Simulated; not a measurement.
MgO2H2 (P-3m1, No. 164), treated with G0W0@HSE06 (unnamed code hard PAW, contour deformation).

The cell has the measured lattice parameters. Conventional cell: a = 3.1420 Å, b = 3.1420 Å, c = 4.7660 Å, α = 90.00°, β = 90.00°, γ = 120.00°.

The quasiparticle gap at Γ at a fixed k mesh 6×6×2:

| response cutoff | value (eV) |
|---|---|
| 150 eV, 312 empty bands | 8.030 |
| 200 eV, 481 empty bands | 8.146 |
| 250 eV, 672 empty bands | 8.215 |
| 300 eV, 883 empty bands | 8.259 |

Problem. Taking the value to converge with the response cutoff E as E^(−3/2), extrapolate from the last two rows.

Solution. With y = y∞ + c/w and weights w = 3953 and 5196 for the last two rows, y∞ = (w2 y2 − w1 y1)/(w2 − w1) = (5196 × 8.259 − 3953 × 8.215)/1243 = 8.399 eV, which lies 0.140 beyond the last row. Successive pairs of rows give 8.361, 8.388, 8.399. The limit also hangs on the law assumed, so its last digits aren't firm.

The other settings are not extrapolated, so this is the limit in one setting alone.

Note: GW on a hybrid start was not checked against another program.
